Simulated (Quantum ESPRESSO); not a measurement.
## Input and output of a self-consistent single point for B2Mo2Ru (Pnnm, 20 atoms in the cell) (Quantum ESPRESSO)

Computed with PBEsol, GBRV 1.5 ultrasoft (PBESOL) pseudopotentials (plane waves; Quantum ESPRESSO 7.5).

Input as run:

```fortran
&control
   calculation = 'scf'
   prefix = 'B2Mo2Ru'
   outdir = './out'
   pseudo_dir = './'
   verbosity = 'high'
   tprnfor = .true.
   tstress = .true.
/
&system
   ibrav = 0
   nat = 20
   ntyp = 3
   ecutwfc = 40
   ecutrho = 320
   occupations = 'smearing'
   smearing = 'methfessel-paxton'
   degauss = 0.0099958
/
&electrons
   conv_thr = 1.0d-10
   mixing_beta = 0.7
/
ATOMIC_SPECIES
B     10.8100  b_pbesol_v1.4.uspp.F.UPF
Mo    95.9500  mo_pbesol_v1.uspp.F.UPF
Ru   101.0700  ru_pbesol_v1.2.uspp.F.UPF
ATOMIC_POSITIONS alat
B     0.1153200000    0.5885688561    0.2057042823
B     0.8846800000    0.6887904687    0.2057042823
B     0.6153200000    0.0501108063    0.0000000000
B     0.3846800000    1.2272485185    0.0000000000
B     0.1252800000    0.3421023744    0.2057042823
B     0.8747200000    0.9352569504    0.2057042823
B     0.6252800000    0.2965772880    0.0000000000
B     0.3747200000    0.9807820367    0.0000000000
Mo    0.8090200000    0.1650603720    0.2057042823
Mo    0.1909800000    1.1122989528    0.2057042823
Mo    0.3090200000    0.4736192904    0.0000000000
Mo    0.6909800000    0.8037400343    0.0000000000
Mo    0.5745700000    1.0987844912    0.2057042823
Mo    0.4254300000    0.1785748336    0.2057042823
Mo    0.0745700000    0.8172544960    0.0000000000
Mo    0.9254300000    0.4601048288    0.0000000000
Ru    0.6203000000    0.5005332514    0.2057042823
Ru    0.3797000000    0.7768260734    0.2057042823
Ru    0.1203000000    0.1381464110    0.0000000000
Ru    0.8797000000    1.1392129138    0.0000000000
K_POINTS automatic
3 2 8  1 1 1
CELL_PARAMETERS bohr
  14.2328691501     0.0000000000     0.0000000000
   0.0000000000    18.1804881272     0.0000000000
   0.0000000000     0.0000000000     5.8555242670
```

The program printed (abridged):

```
     Message from routine setup:
     using ibrav=0 with symmetry is DISCOURAGED, use correct ibrav instead
     G-vector sticks info
     --------------------
     sticks:   dense  smooth     PW     G-vecs:    dense   smooth      PW
     Sum        6595    3293    965               146507    51787    8245

     bravais-lattice index     =            0
     lattice parameter (alat)  =      14.2329  a.u.
     unit-cell volume          =    1515.1784 (a.u.)^3
     number of atoms/cell      =           20
     number of atomic types    =            3
     number of electrons       =       200.00
     number of Kohn-Sham states=          120
     kinetic-energy cutoff     =      40.0000  Ry
     charge density cutoff     =     320.0000  Ry
     scf convergence threshold =      1.0E-10
     mixing beta               =       0.7000
     number of iterations used =            8  plain     mixing
     Exchange-correlation= SLA  PW   PSX  PSC
                           (   1   4  10   8   0   0   0)

     crystal axes: (cart. coord. in units of alat)
               a(1) = (   1.000000   0.000000   0.000000 )
               a(2) = (   0.000000   1.277359   0.000000 )
               a(3) = (   0.000000   0.000000   0.411409 )

     reciprocal axes: (cart. coord. in units 2 pi/alat)
               b(1) = (  1.000000  0.000000  0.000000 )
               b(2) = (  0.000000  0.782865  0.000000 )
               b(3) = (  0.000000  0.000000  2.430674 )

     ./b_pbesol_v1.4.uspp.F.UPF
     Pseudo is Ultrasoft + core correction, Zval =  3.0
     Using radial grid of  781 points,  4 beta functions with:
     Q(r) pseudized with  8 coefficients,  rinner =    1.100   1.100   1.100

     ./mo_pbesol_v1.uspp.F.UPF
     Pseudo is Ultrasoft + core correction, Zval = 14.0
     Using radial grid of  889 points,  6 beta functions with:
     Q(r) pseudized with  6 coefficients,  rinner =    1.000   1.000   1.000
   [... lines left out ...]
        18        Ru     tau(  18) = (  0.3797000  0.6081500  0.5000000  )
        19        Ru     tau(  19) = (  0.1203000  0.1081500  0.0000000  )
        20        Ru     tau(  20) = (  0.8797000  0.8918500  0.0000000  )

     number of k points=     8  Methfessel-Paxton smearing, width (Ry)=  0.0100
                       cart. coord. in units 2pi/alat
        k(    1) = (   0.1666667   0.1957163   0.1519171), wk =   0.3333333
        k(    2) = (   0.1666667   0.1957163   0.4557513), wk =   0.3333333
        k(    3) = (   0.1666667   0.1957163   0.7595855), wk =   0.3333333
        k(    4) = (   0.1666667   0.1957163   1.0634198), wk =   0.3333333
        k(    5) = (  -0.5000000   0.1957163   0.1519171), wk =   0.1666667
        k(    6) = (  -0.5000000   0.1957163   0.4557513), wk =   0.1666667
        k(    7) = (  -0.5000000   0.1957163   0.7595855), wk =   0.1666667
        k(    8) = (  -0.5000000   0.1957163   1.0634198), wk =   0.1666667

     Dense  grid:   146507 G-vectors     FFT dimensions: (  90, 108,  36)

     Smooth grid:    51787 G-vectors     FFT dimensions: (  60,  80,  24)

     Initial potential from superposition of free atoms

     starting charge     195.9900, renormalised to     200.0000

     negative rho (up, down):  2.799E-01 0.000E+00
     Self-consistent Calculation

     iteration #  1     ecut=    40.00 Ry     beta= 0.70
     Davidson diagonalization with overlap

---- Real-time Memory Report at c_bands before calling an iterative solver
           521 MiB given to the printing process from OS
           234 MiB allocation reported by mallinfo(arena+hblkhd)
------------------
     ethr =  1.00E-02,  avg # of iterations =  2.0

     negative rho (up, down):  2.825E-01 0.000E+00

     total energy              =   -1939.62871386 Ry
     estimated scf accuracy    <       6.41708466 Ry

     iteration #  2     ecut=    40.00 Ry     beta= 0.70
     Davidson diagonalization with overlap

---- Real-time Memory Report at c_bands before calling an iterative solver
           678 MiB given to the printing process from OS
           272 MiB allocation reported by mallinfo(arena+hblkhd)
------------------
     ethr =  3.21E-03,  avg # of iterations =  6.0

     negative rho (up, down):  2.878E-01 0.000E+00

     total energy              =   -1931.24917110 Ry
   [... lines left out ...]
     estimated scf accuracy    <      15.38238106 Ry

   [... 12 blocks of this kind left out ...]

     iteration # 16     ecut=    40.00 Ry     beta= 0.70
     Davidson diagonalization with overlap

---- Real-time Memory Report at c_bands before calling an iterative solver
           683 MiB given to the printing process from OS
           285 MiB allocation reported by mallinfo(arena+hblkhd)
------------------
     ethr =  6.04E-13,  avg # of iterations =  2.0

     negative rho (up, down):  2.902E-01 0.000E+00

     total energy              =   -1943.19075893 Ry
     estimated scf accuracy    <          5.8E-10 Ry

     iteration # 17     ecut=    40.00 Ry     beta= 0.70
     Davidson diagonalization with overlap

---- Real-time Memory Report at c_bands before calling an iterative solver
           683 MiB given to the printing process from OS
           285 MiB allocation reported by mallinfo(arena+hblkhd)
------------------
     ethr =  2.88E-13,  avg # of iterations =  1.0

     negative rho (up, down):  2.902E-01 0.000E+00
     End of self-consistent calculation

          k = 0.1667 0.1957 0.1519 (  6453 PWs)   bands (ev):

   -52.4999 -52.4998 -52.4791 -52.4790 -40.8736 -40.8585 -40.8391 -40.8305
   -40.7773 -40.7693 -40.7532 -40.7504 -22.6447 -22.6415 -22.5577 -22.5568
   -22.5036 -22.5032 -22.4867 -22.4844 -22.4818 -22.4816 -22.3812 -22.3804
   -15.3277 -15.2716 -15.2231 -15.2053 -15.1064 -15.0768 -15.0664 -15.0269
   -14.9251 -14.8999 -14.8880 -14.8766 -14.8729 -14.8663 -14.8292 -14.8140
   -14.7558 -14.7489 -14.7339 -14.7126 -14.7085 -14.6901 -14.6212 -14.6134
     8.6248   9.0246  10.1396  10.4100  12.0209  12.0962  12.6406  12.7213
    13.5126  13.7466  14.3651  14.4671  15.1580  15.3098  15.3984  15.4893
    15.7882  15.8939  16.0283  16.0671  16.1395  16.2974  16.3574  16.4223
    16.4656  16.6727  16.7903  16.9358  16.9982  17.0626  17.1942  17.3802
    17.4068  17.6069  17.6911  17.7823  17.8358  17.9699  18.0497  18.1244
    18.2441  18.3585  18.5302  18.7438  18.8542  19.0888  19.1153  19.3049
    19.4001  19.7420  19.8770  20.2386  20.2895  20.4373  20.5332  20.7330
    20.7754  21.2592  21.3838  21.4012  21.5358  21.6759  21.7533  21.8215
    21.8525  21.9493  21.9939  22.1323  22.2144  22.2923  22.4018  22.6690

     occupation numbers
     1.0000   1.0000   1.0000   1.0000   1.0000   1.0000   1.0000   1.0000
     1.0000   1.0000   1.0000   1.0000   1.0000   1.0000   1.0000   1.0000
     1.0000   1.0000   1.0000   1.0000   1.0000   1.0000   1.0000   1.0000
     1.0000   1.0000   1.0000   1.0000   1.0000   1.0000   1.0000   1.0000
     1.0000   1.0000   1.0000   1.0000   1.0000   1.0000   1.0000   1.0000
     1.0000   1.0000   1.0000   1.0000   1.0000   1.0000   1.0000   1.0000
     1.0000   1.0000   1.0000   1.0000   1.0000   1.0000   1.0000   1.0000
     1.0000   1.0000   1.0000   1.0000   1.0000   1.0000   1.0000   1.0000
     1.0000   1.0000   1.0000   1.0000   1.0000   1.0000   1.0000   1.0000
     1.0000   1.0000   1.0000   1.0000   1.0000   1.0000   1.0000   1.0000
     1.0000   1.0000   1.0000   1.0000   1.0000   1.0000   1.0000   1.0000
     1.0000   1.0000   1.0000   1.0000   1.0000   1.0000   1.0000   1.0000
   [... lines left out ...]
     the Fermi energy is    20.4718 ev
!    total energy              =   -1943.19075893 Ry
   [... lines left out ...]
     atom    9 type  2   force =    -0.00257188    0.00080187    0.00000000
     atom   10 type  2   force =     0.00257188   -0.00080187    0.00000000
     atom   11 type  2   force =    -0.00257188   -0.00080187   -0.00000000
     atom   12 type  2   force =     0.00257188    0.00080187   -0.00000000
     atom   13 type  2   force =     0.00085640    0.00639124   -0.00000000
     atom   14 type  2   force =    -0.00085640   -0.00639124    0.00000000
     atom   15 type  2   force =     0.00085640   -0.00639124    0.00000000
     atom   16 type  2   force =    -0.00085640    0.00639124   -0.00000000
     atom   17 type  3   force =    -0.00419424    0.00067363   -0.00000000
     atom   18 type  3   force =     0.00419424   -0.00067363    0.00000000
     atom   19 type  3   force =    -0.00419424   -0.00067363    0.00000000
     atom   20 type  3   force =     0.00419424    0.00067363    0.00000000

     Total force =     0.020372     Total SCF correction =     0.000017

     negative rho (up, down):  2.902E-01 0.000E+00
          total   stress  (Ry/bohr**3)                   (kbar)     P=     -101.22
  -0.00072073   0.00000000   0.00000000         -106.02        0.00        0.00
   0.00000000  -0.00067534   0.00000000            0.00      -99.35        0.00
   0.00000000   0.00000000  -0.00066822            0.00        0.00      -98.30

   JOB DONE.
```

The run converged in 17 iterations.

The starting cell comes from a database of computed structures (which also holds hypothetical and non-ambient phases and stackings), without a prior relaxation at this level. Spin polarisation is off. With a pressure of about -10 GPa the cell is away from its equilibrium volume at this level.

Cost on one core of a shared machine: roughly 5 min.
